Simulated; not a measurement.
A structure of (PbTiO3)2/(NaNbO3)4 cubic perovskite (001) superlattice on PbTiO3 (PbTiO3 and NaNbO3 held in this type, which need not be the stable form; untilted, as the cell's symmetry holds it, where a distortion can lie lower) off equilibrium:

```
CELL_PARAMETERS angstrom
      3.96653     0.00000     0.00000
      0.00000     3.96653     0.00000
      0.00000     0.00000    24.07091
ATOMIC_POSITIONS crystal
  Pb 0.00000 0.00000 0.00000
  O  0.50000 0.50000 0.00000
  Ti 0.50000 0.50000 0.08239
  O  0.50000 0.00000 0.08239
  O  0.00000 0.50000 0.08239
  Pb 0.00000 0.00000 0.16479
  O  0.50000 0.50000 0.16479
  Ti 0.50000 0.50000 0.24718
  O  0.50000 0.00000 0.24718
  O  0.00000 0.50000 0.24718
  Na 0.00000 0.00000 0.33028
  O  0.50000 0.50000 0.33028
  Nb 0.50000 0.50000 0.41408
  O  0.50000 0.00000 0.41408
  O  0.00000 0.50000 0.41408
  Na 0.00000 0.00000 0.49788
  O  0.50000 0.50000 0.49788
  Nb 0.50000 0.50000 0.58169
  O  0.50000 0.00000 0.58169
  O  0.00000 0.50000 0.58169
  Na 0.00000 0.00000 0.66549
  O  0.50000 0.50000 0.66549
  Nb 0.50000 0.50000 0.74929
  O  0.50000 0.00000 0.74929
  O  0.00000 0.50000 0.74929
  Na 0.00000 0.00000 0.83310
  O  0.50000 0.50000 0.83310
  Nb 0.50000 0.50000 0.91690
  O  0.50000 0.00000 0.91690
  O  0.00000 0.50000 0.91690
```

Computed with PBE (plane waves to 420 eV, PAW). Scalar-relativistic, without spin–orbit coupling; the runs are not spin-polarised. Its k-point mesh 9×9×2, Fermi–Dirac width 0.05 eV.

### Question
What forces act on the atoms (eV/Å, in the order given), and what is the pressure?

### Answer
```csv
atom,Fx,Fy,Fz
Pb1,0.000,0.000,1.330
O2,0.000,0.000,-1.043
Ti3,0.000,0.000,2.647
O4,0.000,0.000,-0.930
O5,0.000,0.000,-0.930
Pb6,0.000,0.000,1.522
O7,0.000,0.000,-1.931
Ti8,0.000,0.000,2.310
O9,0.000,0.000,-0.690
O10,0.000,0.000,-0.690
Na11,0.000,0.000,-0.152
O12,0.000,0.000,0.391
Nb13,0.000,0.000,-1.814
O14,0.000,0.000,0.313
O15,0.000,0.000,0.313
Na16,0.000,0.000,-0.192
O17,0.000,0.000,1.218
Nb18,0.000,0.000,-1.572
O19,0.000,0.000,0.279
O20,0.000,0.000,0.279
Na21,0.000,0.000,-0.194
O22,0.000,0.000,1.199
Nb23,0.000,0.000,-1.597
O24,0.000,0.000,0.287
O25,0.000,0.000,0.287
Na26,0.000,0.000,-0.291
O27,0.000,0.000,1.127
Nb28,0.000,0.000,-1.674
O29,0.000,0.000,0.097
O30,0.000,0.000,0.097
```

Pressure: -0.63 GPa.
